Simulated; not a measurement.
The starting structures come from a database of crystals and need not be the phases stable at ambient conditions.

## Evanescent states of CaO (P6_3/mmc, not sure to be the ambient phase, 4 atoms a cell, 16.5 Å³ an atom) along the normal of (100)

The numbers are results of r2SCAN (plane waves, PAW), not measurements.

The gap is the functional's own, uncorrected, and κ follows it; spin-orbit coupling is left out.

Energies count from the valence-band top; κ is the least over a 8×6 mesh across the current.

```csv
E (eV),κ (1/Å),where
0.09,0.254,Γ
0.27,0.403,Γ
0.45,0.407,Γ
0.63,0.408,Γ
0.81,0.407,Γ
0.99,(withheld),Γ
1.17,(withheld),Γ
1.35,(withheld),Γ
1.53,(withheld),Γ
1.71,(withheld),Γ
1.89,(withheld),Γ
2.07,(withheld),Γ
2.25,(withheld),Γ
2.43,(withheld),Γ
2.61,(withheld),Γ
2.79,0.271,Γ
2.97,0.243,Γ
3.15,0.209,Γ
3.33,0.164,Γ
3.51,0.097,Γ
```

### Question
Complete the blanks.

### Answer

- 0.99, κ (1/Å): 0.404
- 1.17, κ (1/Å): 0.399
- 1.35, κ (1/Å): 0.392
- 1.53, κ (1/Å): 0.384
- 1.71, κ (1/Å): 0.374
- 1.89, κ (1/Å): 0.362
- 2.07, κ (1/Å): 0.349
- 2.25, κ (1/Å): 0.333
- 2.43, κ (1/Å): 0.315
- 2.61, κ (1/Å): 0.295
